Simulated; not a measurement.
Starting structure for the (110) surface of 3C silicon carbide, one Cl, on a one-bond Si at depth 0.0 Å (bottom of the slab: built like the top, H on every dangling bond, free).

```yaml
crystal:
  lattice:
    - [6.19426, 0.00000, 0.00000]
    - [0.00000, 4.38000, 0.00000]
    - [0.00000, 0.00000, 30.00000]
  atoms:
    - { symbol: Si, position: [0.00000, 0.00000, 0.31049] }
    - { symbol: Si, position: [0.50000, 0.00000, 0.31049] }
    - { symbol: C, position: [0.25000, 0.25000, 0.31049] }
    - { symbol: C, position: [0.75000, 0.25000, 0.31049] }
    - { symbol: Si, position: [0.25000, 0.50000, 0.36211] }
    - { symbol: Si, position: [0.75000, 0.50000, 0.36211] }
    - { symbol: C, position: [0.50000, 0.75000, 0.36211] }
    - { symbol: C, position: [0.00000, 0.75000, 0.36211] }
    - { symbol: Si, position: [0.50000, 0.00000, 0.41373] }
    - { symbol: Si, position: [0.00000, 0.00000, 0.41373] }
    - { symbol: C, position: [0.75000, 0.25000, 0.41373] }
    - { symbol: C, position: [0.25000, 0.25000, 0.41373] }
    - { symbol: Si, position: [0.75000, 0.50000, 0.46535] }
    - { symbol: Si, position: [0.25000, 0.50000, 0.46535] }
    - { symbol: C, position: [0.00000, 0.75000, 0.46535] }
    - { symbol: C, position: [0.50000, 0.75000, 0.46535] }
    - { symbol: Si, position: [0.00000, 0.00000, 0.51697] }
    - { symbol: Si, position: [0.50000, 0.00000, 0.51697] }
    - { symbol: C, position: [0.25000, 0.25000, 0.51697] }
    - { symbol: C, position: [0.75000, 0.25000, 0.51697] }
    - { symbol: Si, position: [0.25000, 0.50000, 0.56858] }
    - { symbol: Si, position: [0.75000, 0.50000, 0.56858] }
    - { symbol: C, position: [0.50000, 0.75000, 0.56858] }
    - { symbol: C, position: [0.00000, 0.75000, 0.56858] }
    - { symbol: Si, position: [0.50000, 0.00000, 0.62020] }
    - { symbol: Si, position: [0.00000, 0.00000, 0.62020] }
    - { symbol: C, position: [0.75000, 0.25000, 0.62020] }
    - { symbol: C, position: [0.25000, 0.25000, 0.62020] }
    - { symbol: Si, position: [0.75000, 0.50000, 0.67182] }
    - { symbol: Si, position: [0.25000, 0.50000, 0.67182] }
    - { symbol: C, position: [0.00000, 0.75000, 0.67182] }
    - { symbol: C, position: [0.50000, 0.75000, 0.67182] }
    - { symbol: H, position: [0.00000, 0.80491, 0.27021] }
    - { symbol: H, position: [0.50000, 0.80491, 0.27021] }
    - { symbol: H, position: [0.25000, 0.39895, 0.27973] }
    - { symbol: H, position: [0.75000, 0.39895, 0.27973] }
    - { symbol: Cl, position: [0.75000, 0.21923, 0.72979] }
```

All values below come from PBE (plane waves to 420 eV, PAW).

Slab: 37 atoms, 13.8 Å thick at the start with caps and adatoms (thin: gaps and levels are the slab's own); k 5x7x1, smearing 0.025 eV, dipole-corrected; 8 atoms held, the rest relaxed; held to the start's symmetry, so lower structures may exist; spin-polarised, no spin-orbit, no U. Held atoms (counted from 1): 13, 14, 15, 16, 17, 18, 19, 20.

Q: Which atoms move most when this structure relaxes, how far, and what energy is gained?

A: the energy falls by 0.94 eV. The run ends with a moment of 1.0 μB a cell, a value that depends on the mesh. It is one candidate, not shown to be the stable structure of the face. Moves over a fifth of the largest (Å, atoms counted from 1):

| atom | Δx | Δy | Δz |
|---|---|---|---|
| Si30 | 0.00 | 0.18 | -0.27 |
| Cl37 | 0.00 | 0.26 | 0.10 |
| C31 | 0.00 | -0.07 | -0.10 |
| C32 | 0.00 | -0.07 | -0.10 |
| H35 | 0.00 | -0.05 | 0.05 |
| H36 | 0.00 | -0.05 | 0.05 |

Path of the relaxation:

```tsv
step	E − E_final (eV)
1	0.937
2	0.252
3	0.030
4	0.002
5	0.000
6	0.000
```
